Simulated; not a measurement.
A self-consistent single point of CaNiN (P1, 6 atoms in the cell) with the unnamed code.

Level of theory: PBEsol, PAW files made with PBE (plane waves; the unnamed code).

The change in words: atoms moved at random. Reference geometry:
```xyz
6
Lattice="3.5366 0.0000 0.0000 0.0000 3.5366 0.0000 0.0000 0.0000 7.0467" Properties=species:S:1:pos:R:3 pbc="T T T"
Ca     0.0000     0.0000     5.2850
Ca     0.0000     0.0000     1.7617
Ni     1.7683     1.7683     0.0000
Ni     1.7683     1.7683     3.5234
N      1.7683     0.0000     3.5234
N      0.0000     1.7683     0.0000
```
Moments meant for the start (each program seeds them in its own way; μB, in the order of the atoms Ca Ca Ni Ni N N): 0.0 0.0 2.0 2.0 0.0 0.0.

Reference input (self-consistent single point, DFT, PBEsol, plane waves, PAW files made with PBE): basis.ecutwfc = 420 eV; kpoints.mp_grid.grid = 6 6 3; hamiltonian.xc = pbesol; hamiltonian.pseudopotentials = {kind: paw} (the program's default PAW files); magnetization.spin_polarized = true; scf.occupations.method = gaussian; scf.occupations.width = 0.136 eV. This run's input differs from it in these lines:

Unnamed-code input:
```diff
@@ -6,8 +6,8 @@
   atoms:
-    - { symbol: Ca, position_ang: [0.000000, 0.000000, 5.285025] }
-    - { symbol: Ca, position_ang: [0.000000, 0.000000, 1.761675] }
-    - { symbol: Ni, position_ang: [1.768290, 1.768290, 0.000000], spin: 2.0 }
-    - { symbol: Ni, position_ang: [1.768290, 1.768290, 3.523350], spin: 2.0 }
-    - { symbol: N, position_ang: [1.768290, 0.000000, 3.523350] }
-    - { symbol: N, position_ang: [0.000000, 1.768290, 0.000000] }
+    - { symbol: Ca, position_ang: [0.095024, 0.057406, 5.236530] }
+    - { symbol: Ca, position_ang: [-0.012106, 0.026680, 1.762767] }
+    - { symbol: Ni, position_ang: [1.762356, 1.761988, 0.009485], spin: 2.0 }
+    - { symbol: Ni, position_ang: [1.687928, 1.770677, 3.594437], spin: 2.0 }
+    - { symbol: N, position_ang: [1.834863, 0.009892, 3.539395] }
+    - { symbol: N, position_ang: [-0.063195, 1.678224, -0.049221] }
 basis:
```

Log, with long lists cut:

```
SCF iter   1: F=—  HF=-15960.695379 eV  |F-HF|=—  |Δ(HF+E_count)|=         —  Δρ=1.53e-1 (↑1.53e-1 ↓5.14e-2)  dr2=1.26e1  dr2_m=6.82e0  M=1.113 μB ∫|m|=1.626 μB  β_m=0.30  ethr=3.10e-3  ⟨swp⟩=8.8  Hψ=22218  notcnv=0  defer=1
Mixer restart at iter 1: flushing history
all-band conjugate gradients solve this SCF's bands
preconditioner: auto → Kerker (q_TF=auto, 2.600 Å⁻¹)
   [... lines left out ...]
SCF iter  17: F=—  HF=-15958.568248 eV  |F-HF|=—  |Δ(HF+E_count)|=   3.77e-9  Δρ=2.48e-6 (↑1.68e-6 ↓2.48e-6)  dr2=2.31e-8  dr2_m=7.53e-10  M=0.436 μB ∫|m|=0.505 μB  β_m=0.95  ethr=2.14e-10  ⟨swp⟩=1.6  Hψ=4911  notcnv=0  defer=340
SCF iter  18: F=-15958.568248 eV  HF=-15958.568248 eV  |F-HF|=9.15e-9  |Δ(HF+E_count)|=  5.02e-10  Δρ=2.26e-6 (↑1.47e-6 ↓2.26e-6)  dr2=9.49e-9  dr2_m=1.52e-10  M=0.436 μB ∫|m|=0.505 μB  ethr=3.50e-11  ⟨swp⟩=9.3  Hψ=19446  notcnv=0
SCF 1 converged in 18 iterations: F = -15958.568248 eV  dr2 = 9.49e-9
Magnetization: 0.4361 μB (33.2180 up, 32.7820 down)
Absolute magnetization: 0.5059 μB (∫|ρ↑−ρ↓|, with the PAW one-centre terms)
Spin contamination: 0.0031 ħ² per cell (⟨S²⟩ above its minimum at these occupations)
Per-site moments (μB) at R_I (Å): [(0.001573914470353318, 0.9894004578228213), (0.0012734908635701715, 1.0113802005264854), (0.1376647225281803, 0.7070595395301318), (0.15543713939959217, 0.7292019234217904), (0.05526318070372344, [...]
Free energy (F): -15958.568248 eV
Internal energy: -15958.532793 eV  (E = F + TS)
E sigma→0 (E₀):  -15958.550520 eV
Entropy (-TS):   -0.035455 eV (-5.909 meV/atom)
Fermi energy:    10.423102 eV
--- Forces (eV/Å), atoms counted from 1 ---
  atom   1  Ca    -0.44069458    -0.39794884     0.32785194
   [... lines left out ...]
  atom   6  N      1.60481659     0.93818587     0.48774704
--- Stress (GPa, compression-positive) ---
       -2.305444      -0.320570      -0.841605
       -0.320570      -2.489361       0.135933
       -0.841605       0.135933      -1.380791
  P = ⅓ Tr σ = -2.0585 GPa (-20.585 kbar)
  The stress holds the Pulay correction. Without it, at fixed plane waves, as pw.x and ABINIT print it: P = -2.2094 GPa
```

The run converged in 18 iterations. Against the reference run the free energy rises by 40.9 meV/atom, the pressure goes from -2.72 to -2.06 GPa, the largest force goes from 0.000 to 1.922 eV/Å and the size of the net moment stays at 0.07 μB/atom.

The starting cell comes from a database of computed structures (which also holds hypothetical and non-ambient phases and stackings), without a prior relaxation at this level. For this run, on top of that: atoms moved at random. The moments shrank to a small part of their start, a low-spin state that need not be the lowest. Forces in this geometry exceed 1 eV/Å. The unnamed code's pressure includes its estimate of the finite-basis (Pulay) stress.

Cost on one core of a shared machine: roughly 30 s.
